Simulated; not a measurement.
# BN: alloy series

Take BN in the zinc blende structure (space group F-43m, No. 216) as the base.

```
BN
1.0
    0.00000     1.80285     1.80285
    1.80285     0.00000     1.80285
    1.80285     1.80285     0.00000
N B
1 1
Direct
  0.75000   0.75000   0.75000
  0.00000   0.00000   0.00000
```

The other end (x = 1) is BAs in the zinc blende structure (space group F-43m, No. 216): 13.55 Å³/atom, gap 1.08 eV.

As replaces a fraction x of N; each row is one arrangement (x, atoms in the cell, starting space group or random), fully relaxed.

Level of theory: PBEsol (plane waves to 420 eV, PAW, spin-orbit coupling left out).

Problem. Only one of these keeps a band gap. Which?
A. x(As) = 0.75, 8 atoms, R3m
B. x(As) = 0.75, 8 atoms, Cm
C. x(As) = 0.5, 8 atoms, R3m
D. x(As) = 0.5, 8 atoms, Pmn2_1
E. x(As) = 0.333, 6 atoms, I-4m2

Solution. E, x(As) = 0.333, 6 atoms, I-4m2. Computed: x(As) = 0.75, 8 atoms, R3m: zero; x(As) = 0.333, 6 atoms, I-4m2: 0.63 eV; x(As) = 0.5, 8 atoms, R3m: zero; x(As) = 0.5, 8 atoms, Pmn2_1: zero; x(As) = 0.75, 8 atoms, Cm: zero

A case with no gap was solved on a k-mesh chosen for an insulator, which is coarse for it. These are small ordered cells, not random alloys; other orderings at the same x differ. Relaxations started from symmetric cells, and stability against distortions was not tested. All final runs are without spin polarisation. Whether a small gap is open or closed can change with the level of theory.

The program is a first-principles code.
